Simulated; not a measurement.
Take CuI in the zinc blende structure (space group F-43m, No. 216; a = 6.079 Å) as the base. Axes: x, y, z lie along the cube axes.

Modification: tensor shear ε_xy = +0.57 % (engineering shear γ = 0.0114), atoms relaxed at fixed cell.

All numbers come from DFT with PBE, PAW potentials and a 420 eV plane-wave cutoff, without spin-orbit coupling.

Problem. Give the band edges at the high-symmetry points of the new zone, measured from its valence-band maximum.

Solution. 
| point | valence edge (eV) | conduction edge (eV) |
|---|---|---|
| Γ | 0.00 | 1.09 |
| X | -1.46 | 2.69 |
| F₂ | -1.24 | 3.03 |
| Σ₀ | -1.24 | 3.03 |
| Y₀ | -1.22 | 3.15 |
| U₀ | -1.22 | 3.15 |
| R | -0.69 | 2.09 |
| W | -1.24 | 4.45 |
| S | -0.69 | 2.16 |
| T | -1.47 | 2.72 |

The gap is 1.09 eV, direct at Γ.

With I present, leaving out spin-orbit coupling can change the band edges. The cells carry an imposed strain or load. Whether these cells are dynamically stable was not tested. All final runs are without spin polarisation. k-point labels follow each cell's own Brillouin zone.
